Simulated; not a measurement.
One thermal frame of MoSi2 (C11b type), cell Si36Mo18, started from the crystal [in the run: it stayed crystalline; mean temperature 302 K (target 300 K); density 6.16 g/cm³], 300 K, computed (plane waves, PAW) at several levels on the same positions and k-sampling (2x2x2 mesh shifted by half a step); no spin polarisation or spin-orbit coupling.

The frame comes from MD with PBE. The base level is PBE (cutoff 420 eV), whose static pressure on this k-sampling is -0.1 GPa. On the run's last frame a denser k-mesh moved the forces by 0.044 eV/Å rms, the static pressure by 0.13 GPa and the free energy by 3 meV/atom, which is about how far such values are converged. That check is the base level's. Differences between levels on one k-sampling err less than the absolute values. Cutoffs of the other levels: 500 eV for r2SCAN, the files' default (420 eV for most) otherwise. Volume per atom 13.68 Å³.

| level | static pressure less the base's (GPa) | rms force change from the base (eV/Å) | cost |
|---|---|---|---|
| PBE | 0 | 0 | (base) |
| r2SCAN | -3.5 | 0.04 | (not compared) |

The program is a code for electronic structure.
